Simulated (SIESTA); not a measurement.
A relaxation of cell and atoms of Cs2CuMoI6 (Fm-3m, 10 atoms in the cell) with SIESTA.

Method: GGA PBEsol, numerical atomic orbitals DZP, PseudoDojo PBEsol standard norm-conserving potentials (rewritten from UPF to PSML) (SIESTA).

```xyz
10
Lattice="0.0000 5.7725 5.7725 5.7725 0.0000 5.7725 5.7725 5.7725 0.0000" Properties=species:S:1:pos:R:3 pbc="T T T"
Cs     8.6588     8.6588     8.6588
Cs     2.8863     2.8863     2.8863
Cu     5.7725     5.7725     5.7725
Mo     0.0000     0.0000     0.0000
I      2.8550     5.7725     5.7725
I      8.6901     5.7725     5.7725
I      5.7725     2.8550     5.7725
I      5.7725     8.6901     5.7725
I      5.7725     5.7725     2.8550
I      5.7725     5.7725     8.6901
```
Moments meant for the start (each program seeds them in its own way; μB, in the order of the atoms Cs Cs Cu Mo I I I I I I): 0.0 0.0 0.0 2.0 0.0 0.0 0.0 0.0 0.0 0.0.

Reference input (self-consistent single point, DFT, GGA PBEsol, numerical atomic orbitals DZP, PseudoDojo PBEsol standard norm-conserving potentials (rewritten from UPF to PSML)): XC.functional = GGA; XC.authors = PBEsol; potentials = PseudoDojo PBEsol standard; PAO.BasisSize = DZP; PAO.EnergyShift = 0.005 Ry; MeshCutoff = 300 Ry; kgrid.MonkhorstPack = 4 4 4; OccupationFunction = MP; OccupationMPOrder = 1; ElectronicTemperature = 136 meV; Spin = polarized; MaxSCFIterations = 150. This run's input differs from it in these lines:

```diff
@@ -36,3 +36,3 @@
 PAO.EnergyShift              0.005 Ry
-MeshCutoff                   300 Ry
+MeshCutoff                   180 Ry
 %block kgrid.MonkhorstPack
@@ -65,2 +65,7 @@
 Diag.ParallelOverK           true
+MD.TypeOfRun                 Broyden
+MD.Steps                     40
+MD.MaxForceTol               0.02 eV/Ang
+MD.VariableCell              true
+MD.MaxStressTol              0.05 GPa
 WriteForces                  true
```

Output (repeated stretches shortened):

```
        iscf     Eharris(eV)        E_KS(eV)     FreeEng(eV)     dDmax    Ef(eV) dHmax(eV)
   scf:    1    -8627.222096    -9849.216061    -9849.239642  2.383860 -0.539639176.784419
     spin moment: {S} , |S| = {        0.0        0.0    0.64782 }     0.64782
   scf:    2    -9806.166223   -10338.307918   -10338.315045  2.320167 -1.100984 54.199398
     spin moment: {S} , |S| = {        0.0        0.0    0.48040 }     0.48040
   scf:    3   -10469.171973   -10411.553078   -10411.559445  1.190846 -2.822182 32.462323
     spin moment: {S} , |S| = {        0.0        0.0    1.11656 }     1.11656
   [... lines left out ...]
     spin moment: {S} , |S| = {        0.0        0.0    2.99999 }     2.99999
   scf:   19   -10456.191455   -10456.191457   -10456.186242  0.000048 -4.979718  0.001687
     spin moment: {S} , |S| = {        0.0        0.0    2.99999 }     2.99999
   scf:   20   -10456.191446   -10456.191451   -10456.186243  0.000159 -4.979201  0.000474
     spin moment: {S} , |S| = {        0.0        0.0    2.99999 }     2.99999
   scf:   21   -10456.191451   -10456.191451   -10456.186243  0.000008 -4.979193  0.000418
     spin moment: {S} , |S| = {        0.0        0.0    2.99999 }     2.99999
SCF Convergence by DM+H criterion
max |DM_out - DM_in|         :     0.0000075010
max |H_out - H_in|      (eV) :     0.0004175764
SCF cycle converged after 21 iterations

Using DM_out to compute the final energy and forces

siesta: E_KS(eV) =           -10456.1915

siesta: E_KS - E_eggbox =    -10456.1915

siesta: Atomic forces (eV/Ang):
     1    0.000005    0.000005    0.000005
     2   -0.000005   -0.000005   -0.000005
     3    0.000000    0.000000    0.000000
     4    0.000000    0.000000   -0.000000
     5   -0.007591    0.000021    0.000021
     6    0.007591   -0.000021   -0.000021
     7    0.000021   -0.007591    0.000021
     8   -0.000021    0.007591   -0.000021
     9    0.000021    0.000021   -0.007591
    10   -0.000021   -0.000021    0.007591
   Tot    0.000000    0.000000    0.000000
   Max    0.007591
   [... lines left out ...]
siesta: Pressure (static):        -16.55565470  kBar
siesta: Pressure (total):        -16.55565470  kBar
No target stress found, assuming hydrostatic MD.TargetPressure.
Target stress (kBar)
outcell: Cell volume (Ang**3)        :    358.8506
        iscf     Eharris(eV)        E_KS(eV)     FreeEng(eV)     dDmax    Ef(eV) dHmax(eV)
siesta: Pressure (static):          0.46756472  kBar
siesta: Pressure (total):          0.46756472  kBar
outcell: Cell volume (Ang**3)        :    358.8506
siesta: FreeEng =    -10456.327686
   [... lines left out ...]
     3    -0.527625   19.527625   -0.035654  Cu
     4    -0.976105   14.976105    2.914210  Mo
     5     0.210333    6.789667    0.015570  I
     6     0.210421    6.789579    0.015582  I
     7     0.210333    6.789667    0.015570  I
     8     0.210421    6.789579    0.015581  I
     9     0.210333    6.789667    0.015570  I
    10     0.210421    6.789579    0.015581  I
 Total    -0.000000                2.999999
```

The run converged. 

Summary of the result:
```
Quantity                                                                                                                                  Value
----------------------------------------------------------  -----------------------------------------------------------------------------------
Free energy E − TS                                                                                                               -10456.3277 eV
Fermi level (on the code's own zero)                                                                                                   -4.86 eV
Pressure                                                                                                                               0.05 GPa
Largest force (vector length)                                                                                                        0.025 eV/Å
Size of the cell's spin moment                                                                                                          3.00 μB
Site moments (μB, in the program's spheres or projections)  Cs 0.01, Cs 0.01, Cu -0.04, Mo 2.91, I 0.02, I 0.02, I 0.02, I 0.02, I 0.02, I 0.02
Final cell                                                                                              a = b = c = 7.979 Å, α = β = γ = 59.96°
Final volume per atom                                                                                                                  35.89 Å³
Relaxation steps                                                                                                                              8
```

The starting cell comes from a database of computed structures (which also holds hypothetical and non-ambient phases and stackings), without a prior relaxation at this level. With one magnetic atom in the cell only a parallel order is possible. The final angles' slight departure from those of the cubic cell is numerical noise within the stress tolerance, not a real distortion. Tilts of the octahedra were not tried. Values carry the incompleteness of an atom-centred basis.

Cost on one core of a shared machine: roughly 6 min.
